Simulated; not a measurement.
The parent structure is Mo in the bcc (W type) structure (space group Im-3m, No. 229; a = 3.151 Å).

The other end (x = 1) is Cr in the bcc (W type) structure (space group Im-3m, No. 229; non-magnetic): 11.32 Å³/atom, gap zero.

Method: r2SCAN, PAW, cutoff 500 eV, spin-orbit coupling left out.

Base values:

Shortest interatomic distance: 2.729 Å

It is then changed as follows: Cr replaces 50.0 % of the Mo, ordered in a cell of 4 atoms (starting symmetry P4/nmm) and fully relaxed.

Starting cell:

```
CELL_PARAMETERS angstrom
      0.00000    -2.99857     0.00000
      0.00000     0.00000    -2.99857
      5.99715     0.00000     0.00000
ATOMIC_POSITIONS crystal
  Mo 0.00000 0.00000 0.00000
  Cr 0.50000 0.50000 0.75000
  Cr 0.00000 0.00000 0.50000
  Mo 0.50000 0.50000 0.25000
```

**Question.** What happens to the mixing energy and shortest interatomic distance?

**Answer.** The mixing energy amounts to +0.10 eV/atom (to 0.01 eV only: unlike meshes or grids); the shortest interatomic distance decreases by 0.1683 Å to 2.560 Å.

These are small ordered cells, not random alloys; other orderings at the same x differ. Whether these cells are dynamically stable was not tested. Starting moments died away, wholly or in part, for x(Cr) = 0.5, 4 atoms, P4/nmm and Mo → Cr; another magnetic solution may exist. The final runs are not spin-polarised. Real Cr is antiferromagnetic at low temperature and ambient pressure, an order that this cell doesn't hold.
